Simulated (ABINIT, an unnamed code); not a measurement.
An ABINIT input for a self-consistent single point of KPb3 (Pm-3m, 4 atoms in the cell) (DFT, LDA (PW92), plane waves, norm-conserving pseudopotentials (PseudoDojo nc-sr-04 LDA standard)):

```
# KPb3, PseudoDojo nc-sr-04 LDA standard
pp_dirpath "./"
pseudos "K.upf, Pb.upf"
acell 9.6401921604 9.6401921604 9.6401921604
rprim
         1.0000000000    0.0000000000    0.0000000000
         0.0000000000    1.0000000000    0.0000000000
         0.0000000000    0.0000000000    1.0000000000
natom 4
ntypat 2
znucl 19 82
typat 1 2 2 2
xcart
         0.0000000000    0.0000000000    0.0000000000
         0.0000000000    4.8200960802    4.8200960802
         4.8200960802    0.0000000000    4.8200960802
         4.8200960802    4.8200960802    0.0000000000
ecut 980 eV
ixc 7
occopt 3
tsmear 0.1 eV
nband 34
kptopt 1
ngkpt 9 9 9
nshiftk 1
shiftk 0 0 0
nstep 60
toldfe 1.0e-09
prtwf 0
prtden 0
prtvol 1
enunit 2
```

**Question.** Translate this input to the unnamed code.

**Answer.** One input that does it (others would too):

Unnamed-code input:
```yaml
crystal:
  lattice:
    - [5.101370, 0.000000, 0.000000]
    - [0.000000, 5.101370, 0.000000]
    - [0.000000, 0.000000, 5.101370]
  atoms:
    - { symbol: K, position: [0.000000, 0.000000, 0.000000] }
    - { symbol: Pb, position: [0.000000, 0.500000, 0.500000] }
    - { symbol: Pb, position: [0.500000, 0.000000, 0.500000] }
    - { symbol: Pb, position: [0.500000, 0.500000, 0.000000] }
basis:
  ecutwfc: 30.9 Ry
kpoints:
  mp_grid: { grid: [9, 9, 9] }
hamiltonian:
  xc: lda
  pseudopotentials: { paw: { folder: ./paw }, kind: paw }
scf:
  occupations: { method: fermi_dirac, width: 0.0073 Ry }
output:
  forces: true
  eigenvalues: true
  stress: true
```

Basis settings and potentials, where a program has them, do not carry over. This input uses DFT, LDA (PW92), plane waves, PAW files made with PBE. LDA parametrisations can differ slightly between programs. The width in Ry is rounded to four decimals. Both were run: pressure -3.46 GPa in ABINIT and -3.46 in the unnamed code. The unnamed code's pressure is the one without its finite-basis correction.

On the unnamed code: the starting cell comes from a database of computed structures (which also holds hypothetical and non-ambient phases and stackings), without a prior relaxation at this level. With a pressure of about -3 GPa the cell is away from its equilibrium volume at this level.

On ABINIT: the starting cell comes from a database of computed structures (which also holds hypothetical and non-ambient phases and stackings), without a prior relaxation at this level. With a pressure of about -3 GPa the cell is away from its equilibrium volume at this level.
